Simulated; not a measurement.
Unnamed-code run on CdI2 (P-3m1, 9 atoms in the cell): self-consistent single point.

Computed with revPBE, PAW files at level accurate made with PBE (plane waves; the unnamed code).

```yaml
crystal:
  lattice:
    - [4.23552, 0.00000, 0.00000]
    - [-2.11776, 3.66807, 0.00000]
    - [0.00000, 0.00000, 21.57595]
  atoms:
    - { symbol: Cd, position: [0.66667, 0.33333, 0.33312] }
    - { symbol: Cd, position: [0.33333, 0.66667, 0.66688] }
    - { symbol: Cd, position: [0.00000, 0.00000, 0.00000] }
    - { symbol: I, position: [0.33333, 0.66667, 0.07887] }
    - { symbol: I, position: [0.66667, 0.33333, 0.92113] }
    - { symbol: I, position: [0.33333, 0.66667, 0.41170] }
    - { symbol: I, position: [0.66667, 0.33333, 0.58830] }
    - { symbol: I, position: [0.00000, 0.00000, 0.25440] }
    - { symbol: I, position: [0.00000, 0.00000, 0.74560] }
```

Reference input (self-consistent single point, DFT, revPBE, plane waves, PAW files made with PBE): kpoints.mp_grid.grid = 6 6 1; hamiltonian.xc = revpbe; hamiltonian.pseudopotentials = {kind: paw} (the program's default PAW files); scf.occupations.method = gaussian; scf.occupations.width = 0.01 eV. This run's input differs from it in these lines:

Unnamed-code input:
```diff
@@ -20,3 +20,3 @@
   xc: revpbe
-  pseudopotentials: { kind: paw }
+  pseudopotentials: { kind: paw, level: accurate }
 scf:
```

Log, with long lists cut:

```
SCF iter   1: F=—  HF=-69930.557179 eV  |F-HF|=—  |Δ(HF+E_count)|=         —  Δρ=6.56e-2  dr2=2.62e1  ethr=3.10e-3  ⟨swp⟩=6.3  Hψ=2499  notcnv=0  defer=15
all-band conjugate gradients solve this SCF's bands
preconditioner: auto → Resta (q_TF=auto, 2.417 Å⁻¹)
SCF iter   2: F=—  HF=-69922.886922 eV  |F-HF|=—  |Δ(HF+E_count)|=    7.67e0  Δρ=1.53e-2  dr2=6.74e-1  ethr=3.10e-3  ⟨swp⟩=3.0  Hψ=1446  notcnv=0  defer=75
   [... lines left out ...]
SCF iter   7: F=—  HF=-69922.719602 eV  |F-HF|=—  |Δ(HF+E_count)|=   2.11e-4  Δρ=2.83e-5  dr2=3.28e-6  ethr=4.59e-8  ⟨swp⟩=2.1  Hψ=1200  notcnv=0  defer=75
SCF iter   8: F=—  HF=-69922.719616 eV  |F-HF|=—  |Δ(HF+E_count)|=   1.46e-5  Δρ=9.02e-6  dr2=4.27e-7  ethr=2.03e-9  ⟨swp⟩=2.4  Hψ=1182  notcnv=0  defer=75
SCF iter   9: F=—  HF=-69922.719619 eV  |F-HF|=—  |Δ(HF+E_count)|=   2.22e-6  Δρ=4.98e-6  dr2=2.07e-7  ethr=6.17e-11  ⟨swp⟩=13.0  Hψ=3803  notcnv=0
SCF iter  10: F=-69922.719619 eV  HF=-69922.719619 eV  |F-HF|=2.84e-8  |Δ(HF+E_count)|=   1.83e-7  Δρ=1.34e-6  dr2=1.93e-8  ethr=6.17e-11  ⟨swp⟩=3.7  Hψ=2566  notcnv=0
SCF 1 converged in 10 iterations: F = -69922.719619 eV  dr2 = 1.93e-8
Free energy (F): -69922.719619 eV
Internal energy: -69922.719619 eV  (E = F + TS)
E sigma→0 (E₀):  -69922.719619 eV
Fermi energy:    6.962115 eV
--- Forces (eV/Å), atoms counted from 1 ---
  atom   1  Cd    -0.00000000     0.00000000    -0.00903293
  atom   2  Cd     0.00000000    -0.00000000     0.00903293
  atom   3  Cd    -0.00000000     0.00000000     0.00000000
  atom   4  I      0.00000000     0.00000000     0.33293636
  atom   5  I      0.00000000    -0.00000000    -0.33293636
  atom   6  I      0.00000000    -0.00000000     0.36328341
  atom   7  I      0.00000000     0.00000000    -0.36328341
  atom   8  I     -0.00000000     0.00000000    -0.35360145
  atom   9  I     -0.00000000    -0.00000000     0.35360145
--- Stress (GPa, compression-positive) ---
        3.195301      -0.000000       0.000000
        0.000000       3.195301       0.000000
        0.000000      -0.000000       2.896373
  P = ⅓ Tr σ = 3.0957 GPa (30.957 kbar)
  The stress holds the Pulay correction. Without it, at fixed plane waves, as pw.x and ABINIT print it: P = 3.0932 GPa
```

The run converged in 10 iterations. Against the reference run the pressure moves little (3.09 to 3.10 GPa), the largest force hardly changes (0.362 to 0.363 eV/Å) and the gap on the mesh moves little (2.426 to 2.428 eV). The full log also holds: “WARN basis.ecutwfc = 620 eV, the default”. The reference run used its own default cutoff of 420 eV, so these shifts hold the change of cutoff as well as that of the PAW files.

The starting cell comes from a database of computed structures (which also holds hypothetical and non-ambient phases and stackings), without a prior relaxation at this level. Its lattice was rescaled by a random factor within 2.5 % of one. Spin-orbit coupling is off. No dispersion correction is used, though van der Waals forces hold the layers of CdI2 together, so the stress across the layers lacks their pull. With a pressure of about 3 GPa the cell is away from its equilibrium volume at this level. The unnamed code's pressure includes its estimate of the finite-basis (Pulay) stress.
